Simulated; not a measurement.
Cost and result by functional for the ionisation potential of the (100) surface of zinc-blende AlN (a metastable polymorph) in its 1x1 cell (cut with top plane N, bottom plane N), relaxed from an ideal cut (the real face may reconstruct), outermost plane spacing 1.10 Å in the ideal cut (one of several cuts of this face), with 1 N a cell over the bulk's ratio, in the program (plane waves, PAW). Single points on the PBE structure, on one kind of machine; costs are rough ratios of the slab run's core time (references not counted) to the cheapest single point. r2SCAN's cost holds its higher cutoff (500 against 420 eV). Differences are taken against r2SCAN for comparison alone: no measured value is at hand, so the table doesn't rank accuracy.

Model: 11-atom slab, Al5N6, 11.0 Å thick at the start, 8x8x1 mesh, Fermi-Dirac 0.025 eV, dipole correction, all atoms relaxed; held to the start's symmetry, so lower structures may exist; spin-polarised from one start with parallel moments (other orders not tried), ending with about 3.0 μB a cell; orders that need a larger cell were not tried, no spin-orbit, no U. The slab shows no gap on its mesh, so the ionisation potential is counted from the bulk's valence-band top to the vacuum level, not from the slab's Fermi level. These notes are the PBE run's. r2SCAN: The program's check for a lower electronic state was not made.

```
functional                     relative cost  ionisation potential (eV)  less r2SCAN (eV)
-----------------------------  -------------  -------------------------  ----------------
PBEsol                                     1                       7.85              0.21
RPBE                                       1                       7.63              0.00
r2SCAN                                     2                       7.63              0.00
LDA                                        2                       8.20              0.57
PBE (the relaxed run's value)              –                       7.77              0.14
```

The values span 0.57 eV, while the single points' costs differ by a factor of roughly 2. These ratios also hold the number of self-consistency steps and timing scatter, so LDA's 2 doesn't mean that LDA is inherently dearer than a GGA. Differences are of unrounded values.

The program is a first-principles code.
